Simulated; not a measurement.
We consider SrSnO₃ (model structure, started from the cubic perovskite type, Pm-3m, No. 221, 5 atoms in the cell), described by PBEsol (plane waves, PAW).

Run with plane-wave cutoff 500 eV, 10×10×10 k mesh, Fermi–Dirac smearing 0.05 eV, scalar-relativistic PAW data made under PBE.

Cell (relaxed at this level):

```xyz
5
Lattice="4.0588 0.0000 0.0000 0.0000 4.0588 0.0000 0.0000 0.0000 4.0588" Properties=species:S:1:pos:R:3 pbc="T T T"
Sr     0.0000     0.0000     0.0000
Sn     2.0294     2.0294     2.0294
O      0.0000     2.0294     2.0294
O      2.0294     2.0294     0.0000
O      2.0294     0.0000     2.0294
```

Task: Give the computed band gap.

Result: 
- band gap: 1.37 eV (on the SCF k mesh)

Note: the relaxation could raise the start's symmetry but not lower it, so the cell can be a saddle point.

Spin–orbit coupling is not included.

The computed numbers hold no vibrational or temperature effects.

Cost on a shared machine: around 40 core-seconds (rough).

A model structure was made by putting elements into a prototype or built by hand; it is no filed structure, need not be a known phase, and can be a saddle point held by its symmetry.

The program is an electronic-structure code.
